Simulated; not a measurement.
## SiC (zinc blende, 3C), cut as [100] wire, round, 0.84 nm across, 4 periods a cell, H-ended

Cell contents Si44C48H64 (156 atoms). Vacuum separates the object from its periodic images.

Method: PBE, support functions at accuracy medium on the grid of 420 eV (PAW).

Basis: localised support functions (accuracy medium) on a full density matrix. k-points: zone centre alone; occupations: fixed; spin polarisation not allowed. Spin-orbit coupling is left out.

 The period along the axis is held at the bulk value.

The electronic character is not metallic, the gap at the zone centre of the supercell (an upper bound where the edges lie off it) is 3.12 eV and the depth of the highest filled level under the vacuum level is 5.25 eV. The depth of the lowest empty level under the vacuum level comes out as 2.13 eV, the weight of the highest filled level on the ending comes out as 0.16 and the weight of the lowest empty level on the ending comes out as 0.19. The change of bonding against the cut comes out as none, the number of neighbours within 2.230 Å (ending not counted) comes out as 2 for 8 atoms, 3 for 48 atoms, 4 for 36 atoms and the mean C-C distance (least to greatest) is 1.640 Å (1.640 to 1.640). The mean C-Si distance (least to greatest) is 1.902 Å (1.835 to 1.987) and the cost of relaxation and final run is very roughly 0.6 core-hours.
